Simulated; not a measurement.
A 16-atom cell of (Ru,Co) started in the hexagonal close-packed structure, site fractions Ru 0.500, Co 0.500, short-range order 0.00 among the nearest mixed sites of the first mixed sublattice (0 is random, a negative value favours unlike neighbours), space group P1 at the end. The mixed sublattice has 16 sites.

The mixing enthalpy is taken against the end members in the hexagonal close-packed type, relaxed in the same cell and mesh.

Calculation: PBE (plane waves to 420 eV, PAW). Scalar-relativistic, without spin–orbit coupling. Co and the alloy were started ferromagnetic, Ru without moments. Its k-point mesh 6×6×6, Fermi–Dirac width 0.05 eV.

| cell | energy at zero smearing (eV) |
|---|---|
| Ru | -94059.011 |
| Co | -82018.426 |
| CoRu | -88036.897 |

Work out the mixing enthalpy per mixed site and the interaction parameter Ω of a regular solution.

With x = 8/16 of the second end member, ΔH = [-88036.897 − 8/16 × (-94059.011) − 8/16 × (-82018.426)] / 16 = 113.8 meV against the separate end members. Ω = ΔH / x(1 − x) = 455 meV, which puts the top of the miscibility gap of this model at Ω / 2k = 2640 K. This isn't a prediction for the real alloy: Co and Ru are known to form a continuous hexagonal close-packed solid solution. The estimate rests on one arrangement in a 16-atom cell and leaves out vibrational and magnetic entropy.
